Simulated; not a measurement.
## BaZrO3: response to strain

Take BaZrO$_{3}$ in the cubic perovskite structure (space group Pm-3m, No. 221; a = 4.227 Å) as the base. Axes: x, y, z lie along the cube axes.

Strains are applied to the cell and any free atomic positions relax; under biaxial strain the out-of-plane vector relaxes too.

Method: PBE, without spin-orbit coupling.

Notes on the quantities. energy relative to the base: free energy F.

```csv
case,volume per atom,band gap,energy relative to the base
base,15.11 Å³,3.18 eV,0 meV/atom
"biaxial strain −3.00 %, plane normal [001], relaxed out of plane",14.47 Å³,3.16 eV,+31 meV/atom
"biaxial strain −2.40 %, plane normal [001], relaxed out of plane",[?],3.16 eV,[?]
"biaxial strain −1.20 %, plane normal [001], relaxed out of plane",14.85 Å³,3.17 eV,+4.6 meV/atom
"biaxial strain −0.60 %, plane normal [001], relaxed out of plane",14.98 Å³,3.18 eV,+1.1 meV/atom
```

**Question.** Fill in the withheld entries from the trend.

**Answer.** 
- biaxial strain −2.40 %, plane normal [001], relaxed out of plane, volume per atom: 14.59 Å³
- biaxial strain −2.40 %, plane normal [001], relaxed out of plane, energy relative to the base: +19 meV/atom

Stability against distortions was not tested.
